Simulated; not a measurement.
## TiAl (1 0 1) on corundum (0 0 1), half a monolayer of O at both interfaces (film strained to the substrate, started from cuts of the bulks and a machine-learned relaxation)

A periodic stack without vacuum, TiAl (1 0 1) on corundum (0 0 1), half a monolayer of O at both interfaces (film strained to the substrate, started from cuts of the bulks and a machine-learned relaxation): substrate slab Al24O36, film Ti12Al12O2, surface cells [[-1, 1], [-1, -1]] and [[3, 0], [0, 1]], film strained by -2.9 and -1.7 %, outermost planes Al/Al and AlTi/AlTi as cut, which need not be the usual terminations and can put a slab off its formula.

The start was prepared with a machine-learned potential, and the result is one local minimum, with the in-plane cell held and forces under 0.04 eV/Å; the film can end far from its bulk form.

The numbers are results of PBE (plane waves to 420 eV, PAW), not measurements. No spin–orbit coupling; the runs are not spin-polarised; PBE gaps are too small against experiment. Its k-point mesh 3×6×1, Fermi–Dirac width 0.05 eV.

- interface area: 40.1 Å²
- period: 24.16 Å
- gaps between the outermost planes at the two interfaces: 1.61 and 1.08 Å
- Al–Ti contacts across the interfaces within 1.22 times the sum of covalent radii: 9, mean 2.97 Å
- O–Ti contacts across the interfaces within 1.22 times the sum of covalent radii: 4, mean 2.16 Å
- Al–Al contacts across the interfaces within 1.22 times the sum of covalent radii: 3, mean 2.73 Å
- Al–O contacts across the interfaces within 1.22 times the sum of covalent radii: 2, mean 1.99 Å

```
CELL_PARAMETERS angstrom
      8.32194     0.00080     0.34304
      0.00019     4.80873    -0.01593
      0.70374    -0.68909    24.20860
ATOMIC_POSITIONS crystal
  Al 0.55235 0.49263 0.10040
  Al 0.05145 0.99225 0.09533
  Al 0.39126 0.98812 0.02325
  Al 0.91562 0.46628 0.02200
  Al 0.72239 0.99030 0.08275
  Al 0.22081 0.49185 0.08519
  Al 0.36922 0.00575 0.17250
  Al 0.87110 0.50437 0.17204
  O  0.21841 0.15469 0.05027
  O  0.71903 0.64060 0.04379
  O  0.56640 0.17942 0.04370
  O  0.06959 0.66861 0.04860
  O  0.55625 0.84709 0.13525
  O  0.05750 0.34222 0.13871
  O  0.86256 0.84312 0.13678
  O  0.36793 0.34882 0.13766
  O  0.70786 0.30803 0.13739
  O  0.21179 0.80677 0.13725
  O  0.89898 0.13563 0.04935
  O  0.40963 0.63638 0.04519
  Al 0.34814 0.02174 0.28346
  Al 0.84735 0.52320 0.28337
  Al 0.70057 0.00776 0.19268
  Al 0.19809 0.50899 0.19335
  Al 0.51876 0.51859 0.26252
  Al 0.01853 0.02077 0.26248
  Al 0.66628 0.03337 0.35316
  Al 0.16640 0.53333 0.35254
  O  0.51266 0.16484 0.22773
  O  0.01139 0.66823 0.22824
  O  0.35898 0.70746 0.22796
  O  0.85798 0.20793 0.22800
  O  0.35460 0.37452 0.31852
  O  0.85350 0.87543 0.31883
  O  0.66009 0.37483 0.31868
  O  0.15997 0.87490 0.31835
  O  0.50831 0.83392 0.31803
  O  0.00764 0.33352 0.31775
  O  0.20701 0.16755 0.22818
  O  0.70544 0.66695 0.22774
  Al 0.64821 0.05218 0.46254
  Al 0.15220 0.55544 0.46085
  Al 0.49600 0.53681 0.37368
  Al 0.99635 0.03643 0.37354
  Al 0.31333 0.05610 0.44889
  Al 0.81197 0.55361 0.44831
  Al 0.47074 0.54201 0.52343
  Al 0.97119 0.04567 0.51817
  O  0.81260 0.20292 0.40950
  O  0.31335 0.70443 0.40833
  O  0.65350 0.73548 0.40975
  O  0.15520 0.23852 0.40883
  O  0.15262 0.89579 0.49427
  O  0.65591 0.39013 0.49934
  O  0.47444 0.91160 0.50818
  O  0.97441 0.41315 0.50665
  O  0.30676 0.37733 0.49550
  O  0.80594 0.87068 0.49502
  O  0.50284 0.19263 0.40982
  O  0.00109 0.69038 0.40871
  Ti 0.29953 0.47539 0.62999
  Ti 0.61806 0.48869 0.62649
  Ti 0.95415 0.47752 0.59058
  Al 0.12057 0.02029 0.62600
  Al 0.47042 0.99722 0.59022
  Al 0.78815 0.99063 0.62355
  Ti 0.27721 0.14271 0.72222
  Ti 0.60895 0.16342 0.72439
  Ti 0.94464 0.17564 0.71933
  Al 0.11156 0.66367 0.72324
  Al 0.44373 0.65366 0.72467
  Al 0.78095 0.66628 0.71659
  Ti 0.26059 0.84727 0.82315
  Ti 0.59227 0.82200 0.81976
  Ti 0.92318 0.85134 0.81476
  Al 0.09596 0.34210 0.81727
  Al 0.42506 0.33819 0.82237
  Al 0.75510 0.33730 0.81618
  Ti 0.24645 0.52849 0.92101
  Ti 0.58573 0.49409 0.97715
  Ti 0.89555 0.52645 0.90538
  Al 0.06697 0.00799 0.91735
  Al 0.41929 0.01715 0.91550
  Al 0.73530 0.01574 0.91738
  O  0.14712 0.67681 0.59291
  O  0.04699 0.35147 0.95506
```
